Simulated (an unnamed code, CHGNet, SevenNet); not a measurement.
Chalcopyrite LiInTe2: properties by level of theory

```json
[
 {"level (code)": "CHGNet 0.3.0 (CHGNet)", "equilibrium lattice constant a (Å)": "6.444", "c axis length (Å)": "13.036"},
 {"level (code)": "SevenNet-l3i5 (SevenNet)", "equilibrium lattice constant a (Å)": "6.527", "c axis length (Å)": "12.801"},
 {"level (code)": "rVV10 (unnamed code)", "equilibrium lattice constant a (Å)": "6.476", "c axis length (Å)": "12.857"},
 {"level (code)": "r²SCAN (unnamed code)", "equilibrium lattice constant a (Å)": "6.493", "c axis length (Å)": "12.668"}
]
```

The unnamed code's density-functional and Hartree–Fock values are scalar-relativistic unless marked +SOC, with PAW data made under PBE.

Static lattice: no zero-point or thermal effects.

The unnamed code is a quantum-chemistry and plane-wave program.
